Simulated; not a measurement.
Start of a relaxation of (Ru,W) alloy cell Ru3W (hexagonal close-packed start), prepared with a machine-learned potential:

```
CELL_PARAMETERS angstrom
      0.01987    -4.77276    -4.45305
      0.00626     4.75064    -4.42863
      5.48403     0.00320     4.42421
ATOMIC_POSITIONS crystal
  Ru 0.58315 0.42414 0.25758
  W  0.23150 0.55702 0.00613
  Ru 0.71261 0.04697 0.00057
  Ru 0.33468 0.16879 0.75072
  Ru 0.46216 0.79670 0.50053
  Ru 0.95980 0.29248 0.51399
  Ru 0.08299 0.91268 0.24471
  Ru 0.83611 0.65195 0.75620
  W  0.52407 0.19899 0.48183
  Ru 0.15862 0.33643 0.23766
  Ru 0.67303 0.84062 0.25310
  Ru 0.29042 0.96551 0.00226
  Ru 0.41917 0.57817 0.74483
  W  0.91413 0.06506 0.74571
  Ru 0.03583 0.70486 0.49577
  W  0.78173 0.45963 0.00842
```

Method: r2SCAN (plane waves to 500 eV, PAW). Scalar-relativistic, without spin–orbit coupling; the runs are not spin-polarised. Its k-point mesh 6×6×6, Fermi–Dirac width 0.05 eV.

Held fixed: nothing of the cell; free forces relaxed under 0.03 eV/Å.

Q: What does it relax into, and how much energy is released?

A: The energy falls by 0.526 eV, and the end has space group P1.

```
CELL_PARAMETERS angstrom
     -0.00365    -4.74055    -4.35962
     -0.00127     4.73778    -4.35630
      5.46479     0.00272     4.36074
ATOMIC_POSITIONS crystal
  Ru 0.58596 0.41843 0.25384
  W  0.22313 0.55666 0.00371
  Ru 0.70653 0.03946 0.00131
  Ru 0.32784 0.16468 0.74781
  Ru 0.45459 0.79178 0.50065
  Ru 0.96036 0.29625 0.50041
  Ru 0.08603 0.91399 0.25048
  Ru 0.83632 0.66481 0.74713
  W  0.53399 0.20280 0.49200
  Ru 0.16346 0.33337 0.24874
  Ru 0.67015 0.83705 0.25219
  Ru 0.29455 0.96318 0.00215
  Ru 0.41844 0.58433 0.74693
  W  0.91374 0.07197 0.74862
  Ru 0.04115 0.70469 0.49761
  W  0.78375 0.45652 0.00641
```
